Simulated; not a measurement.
The reference is C in the diamond structure (space group Fd-3m, No. 227; a = 3.5538 Å).

One thing is altered: full substitution C → I, then cell and atoms are relaxed.

Levels (PAW): PBEsol (420 eV, scalar-relativistic without spin-orbit coupling); r2SCAN (500 eV, no spin-orbit coupling).

The geometry is relaxed with PBEsol.

```
Quantity           Value
---------------  -------
PBEsol pressure  0.0 GPa
```

What does r2SCAN give at this geometry for the pressure?

The pressure goes from zero to 0.9 GPa.

Single points use the geometry relaxed with PBEsol. Their cutoffs differ, which shifts pressures a little. Whether these cells are dynamically stable was not tested. As relaxed here, I is a hypothetical phase, not in the database extracts checked.
